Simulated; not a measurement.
TiAl: x(B) = 0.5, 8 atoms, Cmmm

Consider TiAl (space group P4/mmm, No. 123; a = 2.824 Å, c = 4.071 Å).

The other end (x = 1) is TiB (space group P4/mmm, No. 123; a hypothetical phase, not in the database extracts checked): 10.64 Å³/atom, gap zero; this end may not be an ambient phase.

It is then changed as follows: B replaces 50.0 % of the Al, ordered in a cell of 8 atoms (starting symmetry Cmmm) and fully relaxed.

Level of theory: PBE (plane waves to 420 eV, PAW, spin-orbit coupling left out), earlier PAW set. k-mesh 10×10×13 (Γ-centred); smearing 0.05 eV (Fermi–Dirac), for the changed cell.

```json
[
 {"quantity": "shortest interatomic distance", "base": "282.4 pm", "changed": "245.7 pm", "shift": "-36.7 pm"},
 {"quantity": "band gap", "base": "zero", "changed": "zero", "shift": "–"},
 {"quantity": "mixing energy (to 0.01 eV only: unlike meshes or grids) (against an end that may be hypothetical)", "base": "–", "changed": "+0.16 eV/atom", "shift": "–"},
 {"quantity": "deviation of the volume from the linear (Vegard-type) interpolation", "base": "–", "changed": "-0.9 %", "shift": "–"}
]
```

Each cell is one ordered arrangement of few atoms, which overstates ordering effects compared with a random alloy. Stability against distortions was not tested. The final runs are not spin-polarised. An odd electron count without spin: TiAl and TiB. Ti2AlB has a high density of states at the Fermi level and may be magnetic at this level.

The program is a code for electronic structure.
